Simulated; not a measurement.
A periodic model of amorphous Si30O60 on monolayer 1H MoS2 (0001): the first 36 atoms (Mo12S24) started as the crystal, and the film has two interfaces. The film was packed at random, melted and quenched on the CHGNet potential while the crystal's atoms were held, annealed with the faces free, and all was then relaxed with DFT. O atoms were pushed apart under 1.9 Å during the dynamics, to hinder bonds among them. The hot cell started wider than the set density and was brought back towards it in steps. It is the lowest in DFT energy of 4 quenches. It is a model cell: composition and starting density were chosen by hand. No dispersion term was used. The lateral cell is the crystal's; c was held. The relaxation (PBE, scalar-relativistic without spin-orbit coupling (plane waves to 420 eV, PAW)) ran on the zone centre alone; on a 3×2×1 Γ-centred mesh force components of up to 0.14 eV/Å and stress components of up to 0.9 GPa stay. A PBE run seeded with moments lost them. It is one small, fast-quenched sample.

```yaml
crystal:
  lattice:
    - [9.55396, 0.00000, 0.00000]
    - [0.00000, 11.03196, 0.00000]
    - [0.00000, 0.00000, 20.72081]
  atoms:
    - { symbol: Mo, position: [0.99820, 0.22408, 0.10095] }
    - { symbol: Mo, position: [0.16475, 0.47396, 0.10171] }
    - { symbol: Mo, position: [0.99796, 0.72388, 0.10119] }
    - { symbol: Mo, position: [0.16391, 0.97361, 0.10121] }
    - { symbol: Mo, position: [0.33102, 0.22409, 0.10094] }
    - { symbol: Mo, position: [0.49787, 0.47363, 0.10131] }
    - { symbol: Mo, position: [0.33101, 0.72359, 0.10137] }
    - { symbol: Mo, position: [0.49735, 0.97422, 0.10116] }
    - { symbol: Mo, position: [0.66461, 0.22411, 0.10103] }
    - { symbol: Mo, position: [0.83113, 0.47391, 0.10118] }
    - { symbol: Mo, position: [0.66448, 0.72347, 0.10126] }
    - { symbol: Mo, position: [0.83143, 0.97401, 0.10163] }
    - { symbol: S, position: [0.16439, 0.14071, 0.02570] }
    - { symbol: S, position: [0.99824, 0.39150, 0.02606] }
    - { symbol: S, position: [0.16452, 0.64074, 0.02625] }
    - { symbol: S, position: [0.99711, 0.89089, 0.02589] }
    - { symbol: S, position: [0.49779, 0.14130, 0.02559] }
    - { symbol: S, position: [0.33102, 0.39171, 0.02589] }
    - { symbol: S, position: [0.49775, 0.64086, 0.02582] }
    - { symbol: S, position: [0.33082, 0.89072, 0.02579] }
    - { symbol: S, position: [0.83144, 0.14086, 0.02570] }
    - { symbol: S, position: [0.66454, 0.39141, 0.02568] }
    - { symbol: S, position: [0.83148, 0.64126, 0.02572] }
    - { symbol: S, position: [0.66461, 0.89108, 0.02604] }
    - { symbol: S, position: [0.16461, 0.14122, 0.17645] }
    - { symbol: S, position: [0.99760, 0.39098, 0.17672] }
    - { symbol: S, position: [0.16447, 0.64125, 0.17688] }
    - { symbol: S, position: [0.99784, 0.89098, 0.17683] }
    - { symbol: S, position: [0.49720, 0.14169, 0.17620] }
    - { symbol: S, position: [0.33142, 0.39076, 0.17679] }
    - { symbol: S, position: [0.49785, 0.64076, 0.17669] }
    - { symbol: S, position: [0.33094, 0.89122, 0.17637] }
    - { symbol: S, position: [0.83235, 0.14233, 0.17600] }
    - { symbol: S, position: [0.66469, 0.39104, 0.17661] }
    - { symbol: S, position: [0.83119, 0.64092, 0.17661] }
    - { symbol: S, position: [0.66358, 0.89063, 0.17645] }
    - { symbol: Si, position: [0.38715, 0.69678, 0.80000] }
    - { symbol: Si, position: [0.55323, 0.69308, 0.59873] }
    - { symbol: Si, position: [0.96208, 0.21435, 0.45103] }
    - { symbol: Si, position: [0.93777, 0.02802, 0.54968] }
    - { symbol: Si, position: [0.01054, 0.83777, 0.64481] }
    - { symbol: Si, position: [0.23818, 0.18196, 0.82273] }
    - { symbol: Si, position: [0.28894, 0.57131, 0.39999] }
    - { symbol: Si, position: [0.26963, 0.68673, 0.65875] }
    - { symbol: Si, position: [0.88053, 0.69661, 0.74295] }
    - { symbol: Si, position: [0.61968, 0.56516, 0.73335] }
    - { symbol: Si, position: [0.62350, 0.95581, 0.34793] }
    - { symbol: Si, position: [0.22153, 0.38116, 0.43847] }
    - { symbol: Si, position: [0.49023, 0.33580, 0.51340] }
    - { symbol: Si, position: [0.93900, 0.26972, 0.59247] }
    - { symbol: Si, position: [0.13066, 0.79258, 0.38564] }
    - { symbol: Si, position: [0.07166, 0.38527, 0.83684] }
    - { symbol: Si, position: [0.49786, 0.07591, 0.46560] }
    - { symbol: Si, position: [0.73787, 0.17807, 0.68389] }
    - { symbol: Si, position: [0.84144, 0.95512, 0.74564] }
    - { symbol: Si, position: [0.09480, 0.65545, 0.85509] }
    - { symbol: Si, position: [0.66747, 0.90845, 0.53655] }
    - { symbol: Si, position: [0.47244, 0.34939, 0.66529] }
    - { symbol: Si, position: [0.40524, 0.96920, 0.81519] }
    - { symbol: Si, position: [0.58796, 0.57617, 0.45916] }
    - { symbol: Si, position: [0.93398, 0.17892, 0.79689] }
    - { symbol: Si, position: [0.15417, 0.41841, 0.68330] }
    - { symbol: Si, position: [0.47062, 0.12353, 0.74903] }
    - { symbol: Si, position: [0.79630, 0.76323, 0.41579] }
    - { symbol: Si, position: [0.69647, 0.18003, 0.35886] }
    - { symbol: Si, position: [0.31185, 0.94022, 0.38790] }
    - { symbol: O, position: [0.63057, 0.05413, 0.41376] }
    - { symbol: O, position: [0.29058, 0.05239, 0.85557] }
    - { symbol: O, position: [0.10251, 0.40505, 0.75742] }
    - { symbol: O, position: [0.34774, 0.06664, 0.42783] }
    - { symbol: O, position: [0.34672, 0.72266, 0.72513] }
    - { symbol: O, position: [0.58609, 0.28045, 0.35513] }
    - { symbol: O, position: [0.69730, 0.06274, 0.30530] }
    - { symbol: O, position: [0.96691, 0.76917, 0.40460] }
    - { symbol: O, position: [0.55402, 0.20381, 0.68923] }
    - { symbol: O, position: [0.98222, 0.94078, 0.70064] }
    - { symbol: O, position: [0.86864, 0.04299, 0.80816] }
    - { symbol: O, position: [0.25086, 0.83692, 0.44061] }
    - { symbol: O, position: [0.99935, 0.13088, 0.59997] }
    - { symbol: O, position: [0.55214, 0.05795, 0.81052] }
    - { symbol: O, position: [0.55995, 0.42778, 0.71683] }
    - { symbol: O, position: [0.53148, 0.61731, 0.79433] }
    - { symbol: O, position: [0.98807, 0.07393, 0.47791] }
    - { symbol: O, position: [0.91374, 0.72090, 0.66494] }
    - { symbol: O, position: [0.91897, 0.29740, 0.51532] }
    - { symbol: O, position: [0.19989, 0.66749, 0.35635] }
    - { symbol: O, position: [0.03698, 0.36327, 0.63257] }
    - { symbol: O, position: [0.75563, 0.83397, 0.48220] }
    - { symbol: O, position: [0.42177, 0.82997, 0.83359] }
    - { symbol: O, position: [0.77636, 0.25702, 0.62069] }
    - { symbol: O, position: [0.72749, 0.62674, 0.42027] }
    - { symbol: O, position: [0.37559, 0.00170, 0.73478] }
    - { symbol: O, position: [0.93573, 0.29194, 0.84730] }
    - { symbol: O, position: [0.04447, 0.51185, 0.87137] }
    - { symbol: O, position: [0.06197, 0.75642, 0.90431] }
    - { symbol: O, position: [0.73151, 0.03226, 0.69600] }
    - { symbol: O, position: [0.45843, 0.91501, 0.34667] }
    - { symbol: O, position: [0.51339, 0.36644, 0.59074] }
    - { symbol: O, position: [0.54015, 0.19586, 0.50461] }
    - { symbol: O, position: [0.18546, 0.55821, 0.66344] }
    - { symbol: O, position: [0.26547, 0.62791, 0.83761] }
    - { symbol: O, position: [0.72146, 0.83781, 0.35666] }
    - { symbol: O, position: [0.78854, 0.81976, 0.76488] }
    - { symbol: O, position: [0.78475, 0.57386, 0.75198] }
    - { symbol: O, position: [0.32469, 0.33049, 0.49559] }
    - { symbol: O, position: [0.61004, 0.63242, 0.66427] }
    - { symbol: O, position: [0.17145, 0.91634, 0.34120] }
    - { symbol: O, position: [0.20204, 0.30121, 0.86606] }
    - { symbol: O, position: [0.09894, 0.15260, 0.77837] }
    - { symbol: O, position: [0.44482, 0.62039, 0.42177] }
    - { symbol: O, position: [0.10278, 0.28031, 0.42389] }
    - { symbol: O, position: [0.83381, 0.23684, 0.73933] }
    - { symbol: O, position: [0.85043, 0.20494, 0.39264] }
    - { symbol: O, position: [0.02571, 0.68061, 0.78049] }
    - { symbol: O, position: [0.58297, 0.42964, 0.47123] }
    - { symbol: O, position: [0.51473, 0.95735, 0.51130] }
    - { symbol: O, position: [0.17147, 0.79957, 0.64098] }
    - { symbol: O, position: [0.76520, 0.02574, 0.55418] }
    - { symbol: O, position: [0.18526, 0.52371, 0.46107] }
    - { symbol: O, position: [0.38393, 0.68235, 0.60042] }
    - { symbol: O, position: [0.62603, 0.82742, 0.59882] }
    - { symbol: O, position: [0.30462, 0.34550, 0.67056] }
    - { symbol: O, position: [0.98469, 0.89381, 0.57240] }
    - { symbol: O, position: [0.60069, 0.63010, 0.53199] }
    - { symbol: O, position: [0.36951, 0.22951, 0.77654] }
    - { symbol: O, position: [0.30147, 0.43007, 0.37202] }
```

Cut-offs for bonds: Mo-Mo 3.04 Å, Mo-S 2.67 Å, Mo-Si 2.74 Å, Mo-O 2.42 Å, S-S 2.46 Å, S-Si 2.53 Å, S-O 2.05 Å, Si-Si 2.60 Å, Si-O 2.04 Å, O-O 1.58 Å. Two cations that share two anions don't count as bonded, nor two that share one unless they lie closer than Mo-Mo 2.95 Å, Mo-S 2.60 Å, Mo-Si 2.66 Å, S-S 2.25 Å, S-Si 2.31 Å, Si-Si 2.38 Å. Bonds from atoms of the crystal to atoms of the film: none.

At PBE the highest filled and lowest empty level of the cell lie 1.58 eV apart on a 3×2×1 Γ-centred mesh and 1.58 eV at the zone centre alone. Single points at the zone centre follow on the same geometry (r2SCAN at 500 eV). Shares are charges in the atoms' smoothed Voronoi cells, summed over 1 Å slices within the crystal's planes.

### Question
What gap do r2SCAN give at the zone centre, and where do the two edge levels lie?

### Answer

| functional | gap at the zone centre (eV) | share of the highest filled level in the crystal's slices | share of the lowest empty level there |
|---|---|---|---|
| PBE | 1.58 | 0.81 | 1.00 |
| r2SCAN | 1.68 | 0.86 | 1.00 |
At r2SCAN the highest filled level lies in the crystal and the lowest empty one in the crystal. With both there, this is a gap of the thin crystal layer with its faces, not of the bulk crystal.
